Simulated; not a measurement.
Data:

End structure of the (100) surface of RuAl in its 1x1 cell (cut with top plane Ru, bottom plane Ru), outermost plane spacing 1.50 Å in the ideal cut (one of several cuts of this face), with 1 Ru a cell over the bulk's ratio:

```xyz
9
Lattice="3.0036 0.0000 0.0000 0.0000 3.0036 0.0000 0.0000 0.0000 28.5000" Properties=species:S:1:pos:R:3 pbc="T T T"
Ru     1.5018     1.5018     8.3604
Al     0.0000     0.0000     9.7735
Ru     1.5018     1.5018    11.2468
Al     0.0000     0.0000    12.7670
Ru     1.5018     1.5018    14.2500
Al     0.0000     0.0000    15.7330
Ru     1.5018     1.5018    17.2532
Al     0.0000     0.0000    18.7265
Ru     1.5018     1.5018    20.1396
```

Model: 9-atom slab, Al4Ru5, 12.0 Å thick at the start, 12x12x1 mesh, Fermi-Dirac 0.1 eV, dipole correction, single point; on the structure that PBE left under its start's symmetry; no spin, no spin-orbit, no U.

### Question
What work function of the top face does r2SCAN, at the PBE geometry give?

### Answer
4.16 eV
